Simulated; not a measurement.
Given:

```yaml
crystal:
  lattice:
    - [3.71348, 0.00000, 0.00000]
    - [1.85674, 3.21597, 0.00000]
    - [1.85674, -1.07199, 3.01302]
  atoms:
    - { symbol: Mg, position: [0.00000, 0.00000, 0.00000] }
    - { symbol: S, position: [0.00000, 0.50000, 0.50000] }
```

No spin polarisation.

Calculations: Kohn–Sham DFT with the PBE functional, run with PAW and 420 eV plane waves, scalar-relativistic without spin-orbit coupling. k-mesh 11×11×11 (Γ-centred); smearing 0.05 eV (Fermi–Dirac).

Task: What is the computed valence-band top at Γ (three highest levels, from the VBM)?

Result: 0.00, -0.06, -0.06 eV.

Task: Estimate the pressure (mean of the normal stresses, compression positive).

Result: -0.46 GPa.

The levels and masses belong to the bands next to the band gap. The cells carry an imposed strain or load. Stability against distortions was not tested. The cell was made from MgS in the rock salt structure (space group Fm-3m, No. 225) by this change: biaxial strain +0.42 %, plane normal [111], relaxed out of plane.
